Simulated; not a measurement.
(AlN)5/(GaN)1 wurtzite (11-20) superlattice on AlN

A (11-20) superlattice of 5 layers of AlN and 1 of GaN (both in the wurtzite type), in-plane lattice that of AlN; the cell holds Al10N12Ga2.

These are PBE (plane waves to 420 eV, PAW) values and carry that method's errors. Scalar-relativistic, without spin–orbit coupling; PBE gaps are too small against experiment. Its k-point mesh 5×5×3, Fermi–Dirac width 0.01 eV.

The period comes out as 9.47 Å and the in-plane lattice vector comes out as 5.422 Å. The strain of bulk GaN held on this lattice, in plane and along the normal is -2.73 and -4.30 %, then +2.47 % and the PBE gap of the superlattice over the mesh and listed points off it is 3.61 eV.

```yaml
crystal:
  lattice:
    - [5.42176, 0.00000, 0.00000]
    - [0.00000, 5.01815, 0.00000]
    - [0.00000, 0.00000, 9.46770]
  atoms:
    - { symbol: Al, position: [0.99974, 0.99746, 0.99989] }
    - { symbol: N, position: [0.99741, 0.37586, 0.00263] }
    - { symbol: Al, position: [0.66693, 0.49746, 0.99989] }
    - { symbol: N, position: [0.66926, 0.87586, 0.00263] }
    - { symbol: Al, position: [0.49970, 0.99665, 0.16544] }
    - { symbol: N, position: [0.49953, 0.37747, 0.16476] }
    - { symbol: Al, position: [0.16697, 0.49665, 0.16544] }
    - { symbol: N, position: [0.16713, 0.87747, 0.16476] }
    - { symbol: Al, position: [0.00010, 0.99608, 0.33036] }
    - { symbol: N, position: [0.99987, 0.37757, 0.33036] }
    - { symbol: Al, position: [0.66657, 0.49608, 0.33036] }
    - { symbol: N, position: [0.66680, 0.87757, 0.33036] }
    - { symbol: Al, position: [0.49970, 0.99665, 0.49528] }
    - { symbol: N, position: [0.49953, 0.37747, 0.49597] }
    - { symbol: Al, position: [0.16697, 0.49665, 0.49528] }
    - { symbol: N, position: [0.16713, 0.87747, 0.49597] }
    - { symbol: Al, position: [0.99974, 0.99746, 0.66084] }
    - { symbol: N, position: [0.99741, 0.37586, 0.65810] }
    - { symbol: Al, position: [0.66693, 0.49746, 0.66084] }
    - { symbol: N, position: [0.66926, 0.87586, 0.65810] }
    - { symbol: Ga, position: [0.50290, 0.99818, 0.83036] }
    - { symbol: N, position: [0.51053, 0.38931, 0.83036] }
    - { symbol: Ga, position: [0.16376, 0.49818, 0.83036] }
    - { symbol: N, position: [0.15613, 0.88931, 0.83036] }
```
